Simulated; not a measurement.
We consider SnS (Cmcm, No. 63, 4 atoms in the cell; start mp-559676; a measured phase of this formula has another space group), described by PBEsol (PAW).

Settings: plane-wave cutoff 520 eV, 10×10×8 k mesh (along the axes of the cell as run), Fermi–Dirac smearing 0.01 eV, scalar-relativistic PAW data made under PBE.

Cell (relaxed at this level):

Space group Cmcm (No. 63); a = 4.0383 Å, b = 11.3061 Å, c = 4.0379 Å, α = 90.00°, β = 90.00°, γ = 90.00°

```json
[
 {"atom": "Sn", "site": "4c", "symmetry": "m2m", "x": "0.0000", "y": "0.1233", "z": "0.2500"},
 {"atom": "S", "site": "4c", "symmetry": "m2m", "x": "0.0000", "y": "0.3522", "z": "0.2500"}
]
```
(The calculation used a cell of 4 atoms; values per cell refer to that cell.)

Task: Estimate the band gap, smallest direct gap on the k points sampled, Γ–Γ gap and bulk modulus B0 that the calculation returns.

Result: 
* **band gap**: 0.02 eV (indirect, on the k points sampled; under three smearing widths, so not firm, and band edges between these points can close it)
* **smallest direct gap on the k points sampled**: 0.89 eV
* **Γ–Γ gap**: 4.08 eV
* **bulk modulus B0**: 41.5 GPa

Note: the relaxation could not lower the start's symmetry, so the cell can be a saddle point above a distorted one; the bulk modulus is −V dP/dV from two relaxed cells at ±2 % in volume.

Spin–orbit coupling is not included; it can close the smallest gap of 0.02 eV.

Static lattice: no zero-point or thermal effects.

A start named mp-… is a Materials Project structure, which need not be a measured phase.

The program is a code for electronic structure.
